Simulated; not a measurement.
Step 2 of the relaxation of Sc on the Ta site in epsilon TaN, charge 0: positions (Å) and forces (eV/Å). These are PBE, PAW (plane waves to 420 eV) values and carry that method's errors. 4×4×4 Γ-centred k-points, no spin polarisation. The relaxation began from host sites. No random moves were made, so the site's symmetry is held.

```
72
Lattice="10.4545 0.0000 0.0000 -5.2273 9.0539 0.0000 0.0000 0.0000 8.7642" Properties=species:S:1:pos:R:3:forces:R:3 pbc="T T T"
Sc     0.0000     0.0000     0.0000    0.0000    0.0000    0.0000
Ta    -0.0092     3.0110     1.4598    0.1008    0.0522   -0.0372
Ta     2.6122     1.4975     1.4598   -0.0052    0.1133   -0.0372
N     -1.0449     1.8098     0.0000   -0.0122    0.0212    0.0000
N      2.0898     0.0000     0.0000    0.0245    0.0000    0.0000
N      1.5859     2.7468     0.0000   -0.0142   -0.0247    0.0000
Ta     0.0000     0.0000     3.0877    0.0000    0.0000   -3.0878
Ta     0.0035     3.0261     4.3821   -0.1311    0.0737    0.0000
Ta     2.6189     1.5161     4.3821    0.1294   -0.0767    0.0000
N     -1.0246     1.7747     2.9391   -0.0574    0.0995    0.0124
N      2.0493     0.0000     2.9391    0.1149    0.0000    0.0124
N      1.5912     2.7560     2.9224    0.0097    0.0167    0.0458
Ta     0.0000     0.0000     5.6765    0.0000    0.0000    3.0878
Ta    -0.0092     3.0110     7.3044    0.1008    0.0522    0.0372
Ta     2.6122     1.4975     7.3044   -0.0052    0.1133    0.0372
N     -1.0246     1.7747     5.8252   -0.0574    0.0995   -0.0124
N      2.0493     0.0000     5.8252    0.1149    0.0000   -0.0124
N      1.5912     2.7560     5.8418    0.0097    0.0167   -0.0458
Ta    -2.6141     4.5277     0.0000   -0.0202    0.0350    0.0000
Ta    -2.6151     7.5564     1.4598   -0.0052   -0.1133   -0.0372
Ta     0.0000     6.0359     1.4606    0.0000    0.0000   -0.0344
N     -3.6414     6.3071     0.0000   -0.0142    0.0247    0.0000
N     -0.5638     4.5324     0.0000   -0.0213    0.0431    0.0000
N     -1.0202     7.2760     0.0000    0.0480   -0.0032    0.0000
Ta    -2.6124     4.5247     2.9241   -0.0308    0.0533   -0.0162
Ta    -2.6083     7.5378     4.3821    0.1294    0.0767    0.0000
Ta     0.0000     6.0359     4.3821    0.0000    0.0000    0.0000
N     -3.6361     6.2979     2.9224    0.0097   -0.0167    0.0458
N     -0.5628     4.5293     2.9206   -0.0063   -0.0111    0.0292
N     -1.0234     7.2767     2.9206   -0.0065    0.0110    0.0292
Ta    -2.6124     4.5247     5.8401   -0.0308    0.0533    0.0162
Ta    -2.6151     7.5564     7.3044   -0.0052   -0.1133    0.0372
Ta     0.0000     6.0359     7.3036    0.0000    0.0000    0.0344
N     -3.6361     6.2979     5.8418    0.0097   -0.0167   -0.0458
N     -0.5628     4.5293     5.8436   -0.0063   -0.0111   -0.0292
N     -1.0234     7.2767     5.8436   -0.0065    0.0110   -0.0292
Ta     5.2282     0.0000     0.0000    0.0405    0.0000    0.0000
Ta     5.2273     3.0180     1.4606    0.0000    0.0000   -0.0344
Ta     7.8516     1.5135     1.4598   -0.0956   -0.0612   -0.0372
N      4.2070     1.7779     0.0000    0.0480    0.0032    0.0000
N      7.2828     0.0000     0.0000    0.0285    0.0000    0.0000
N      6.8113     2.7544     0.0000   -0.0267    0.0400    0.0000
Ta     5.2247     0.0000     2.9241    0.0616    0.0000   -0.0162
Ta     5.2273     3.0180     4.3821    0.0000    0.0000    0.0000
Ta     7.8321     1.5100     4.3821    0.0017    0.1504    0.0000
N      4.2039     1.7772     2.9206   -0.0065   -0.0110    0.0292
N      7.2722     0.0000     2.9224   -0.0193    0.0000    0.0458
N      6.8135     2.7521     2.9206    0.0128   -0.0001    0.0292
Ta     5.2247     0.0000     5.8401    0.0616    0.0000    0.0162
Ta     5.2273     3.0180     7.3036    0.0000    0.0000    0.0344
Ta     7.8516     1.5135     7.3044   -0.0956   -0.0612    0.0372
N      4.2039     1.7772     5.8436   -0.0065   -0.0110   -0.0292
N      7.2722     0.0000     5.8418   -0.0193    0.0000   -0.0458
N      6.8135     2.7521     5.8436    0.0128   -0.0001   -0.0292
Ta     2.6132     4.5262     0.0000   -0.0202   -0.0350    0.0000
Ta     2.6243     7.5404     1.4598   -0.0956    0.0612   -0.0372
Ta     5.2181     6.0429     1.4598    0.1008   -0.0522   -0.0372
N      1.5840     6.2995     0.0000   -0.0267   -0.0400    0.0000
N      4.6635     4.5215     0.0000   -0.0213   -0.0431    0.0000
N      4.1824     7.2441     0.0000   -0.0122   -0.0212    0.0000
Ta     2.6149     4.5292     2.9241   -0.0308   -0.0533   -0.0162
Ta     2.6048     7.5439     4.3821    0.0017   -0.1504    0.0000
Ta     5.2308     6.0278     4.3821   -0.1311   -0.0737    0.0000
N      1.5862     6.3018     2.9206    0.0128    0.0001    0.0292
N      4.6644     4.5246     2.9206   -0.0063    0.0111    0.0292
N      4.2026     7.2792     2.9391   -0.0574   -0.0995    0.0124
Ta     2.6149     4.5292     5.8401   -0.0308   -0.0533    0.0162
Ta     2.6243     7.5404     7.3044   -0.0956    0.0612    0.0372
Ta     5.2181     6.0429     7.3044    0.1008   -0.0522    0.0372
N      1.5862     6.3018     5.8436    0.0128    0.0001   -0.0292
N      4.6644     4.5246     5.8436   -0.0063    0.0111   -0.0292
N      4.2026     7.2792     5.8252   -0.0574   -0.0995   -0.0124
```

The cell's energy here lies 0.36 eV above the relaxed end, reached after 6 steps.
